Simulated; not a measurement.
Short convergence ladders for CuAgO2 (Pmmm, 4 atoms in the cell)

```xyz
4
Lattice="2.8080 0.0000 0.0000 0.0000 3.3438 0.0000 0.0000 0.0000 5.3880" Properties=species:S:1:pos:R:3 pbc="T T T"
Cu     1.4040     1.6719     2.6940
Ag     0.0000     0.0000     0.0000
O      0.0000     1.6719     1.4593
O      0.0000     1.6719     3.9286
```

Base method: LDA (PW92), default PAW files made with PBE (plane waves).

Base settings: basis.ecutwfc = 420 eV; kpoints.mp_grid.grid = 12 10 6; hamiltonian.xc = lda; hamiltonian.pseudopotentials = {kind: paw} (the program's default PAW files); scf.occupations.method = fermi_dirac; scf.occupations.width = 0.1 eV.

Core times come from one kind of shared machine, to one figure; runs under 30 s give none.

**Zone-centre phonons against the cutoff**

In this ladder: phonons.method = dfpt.

The mesh stays at the base's, so the ladder's end is converged at best in this setting alone.

Frequencies are those of the unrelaxed cell, without the LO-TO term of polar crystals.

Only quantities that move along the ladder and can be compared are tabulated.

```tsv
basis.ecutwfc	highest zone-centre frequency (cm⁻¹)	lowest optical frequency (cm⁻¹)	core time / last (rough)
210 eV	733.4	48.5	0.4
250 eV	634.6	107.9	0.4
295 eV	549.6	109.8	0.5
420 eV	543.4	113.4	0.8
505 eV	543.3	113.4	1
```

Coarsest basis.ecutwfc that holds the lowest optical frequency within 10 cm⁻¹ of the last step, with all finer ones: 250 eV, at about 0.4 of the last step's time; the step before is off by 65 cm⁻¹.

Coarsest basis.ecutwfc that holds the highest zone-centre frequency within 2 cm⁻¹ of the last step, with all finer ones: 420 eV; the step before is off by 6.2 cm⁻¹.

**Zone-centre phonons against the mesh**

In this ladder: phonons.method = dfpt.

Frequencies are those of the unrelaxed cell, without the LO-TO term of polar crystals.

Only quantities that move along the ladder and can be compared are tabulated.

| kpoints.mp_grid.grid | highest zone-centre frequency (cm⁻¹) | lowest optical frequency (cm⁻¹) | core time / last (rough) |
|---|---|---|---|
| 3 3 2 | 554.2 | 127.0 | – |
| 4 3 2 | 545.4 | 116.2 | – |
| 5 4 3 | 546.0 | 113.7 | 0.09 |
| 7 6 4 | 541.9 | 113.9 | 0.2 |
| 14 12 7 | 542.8 | 113.4 | 1 |

Coarsest kpoints.mp_grid.grid that holds the highest zone-centre frequency within 2 cm⁻¹ of the last step, with all finer ones: 7 6 4, at about 0.2 of the last step's time; the step before is off by 3.2 cm⁻¹.

Coarsest kpoints.mp_grid.grid that holds the lowest optical frequency within 2 cm⁻¹ of the last step, with all finer ones: 5 4 3, at about 0.09 of the last step's time; the step before is off by 2.8 cm⁻¹.

**The force threshold of a relaxation**

On CuAgO₂ (Pmm2, 4 atoms in the cell): one atom moved by 0.15 angstrom.

In this ladder: relax = atoms.

The mesh stays at the base's, so the ladder's end is converged at best in this setting alone.

Only quantities that move along the ladder and can be compared are tabulated.

```csv
relax.f_tol,largest force left (eV/Å),relaxation steps,core time / last (rough)
0.2 eV/Å,0.0104,4,0.7
0.05 eV/Å,0.0111,4,0.6
0.02 eV/Å,0.0113,4,0.6
0.005 eV/Å,0.0011,6,0.8
0.001 eV/Å,0.0000,7,1
```

Coarsest relax.f_tol that holds the largest force left within 0.005 eV/Å of the last step, with all finer ones: 0.005 eV/Å; the step before is off by 0.011 eV/Å.

On the base run: the starting cell comes from a database of computed structures (which also holds hypothetical and non-ambient phases and stackings), without a prior relaxation at this level. Its lattice was rescaled by up to half a per cent. Spin polarisation is off, so a magnetic state, if there is one, cannot be reached. In the base run, with a pressure of about -6 GPa the cell is away from its equilibrium volume at this level. The run gives no clean gap (levels at the Fermi energy touch, overlap or are partly filled at this smearing), which alone does not show that the compound is a metal.

Keys are those of the program.
